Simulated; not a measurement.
## A computed series for PbTiO3: pressure series

Start from PbTiO3 (space group P4mm, No. 99).

```yaml
crystal:
  lattice:
    - [3.83904, 0.00000, 0.00000]
    - [0.00000, 3.83904, 0.00000]
    - [0.00000, 0.00000, 4.78148]
  atoms:
    - { symbol: Ti, position: [0.50000, 0.50000, 0.48107] }
    - { symbol: Pb, position: [0.00000, 0.00000, 0.04007] }
    - { symbol: O, position: [0.50000, 0.50000, 0.84497] }
    - { symbol: O, position: [0.50000, 0.00000, 0.36994] }
    - { symbol: O, position: [0.00000, 0.50000, 0.36994] }
```

Cell and atoms are relaxed at each pressure.

All numbers come from an electronic-structure code, PBE, PAW, cutoff 420 eV, no spin-orbit coupling.

For the base:

| Property | Result |
|---|---|
| Band gap | 1.97 eV |

**Question.** The aim is a band gap between 1.40 eV and 1.49 eV. Which of these changes reaches it?
A. pressure 30 GPa
B. pressure 9 GPa
C. pressure 60 GPa
D. pressure −1 GPa

**Answer.** A, pressure 30 GPa. It gives 1.44 eV; pressure 60 GPa gives 1.19 eV; pressure −1 GPa gives 2.02 eV; pressure 9 GPa gives 1.67 eV. Changes not listed may reach it too

From pressure 9 GPa on, the axis ratios lie over 15 % from the base's, so the cell there is far from its starting form. With Pb present, leaving out spin-orbit coupling can change the band edges. Load acts through the strain it causes; cell and atoms are relaxed under it. Stability against distortions was not tested. No other phases were tried under pressure. All final runs are without spin polarisation.
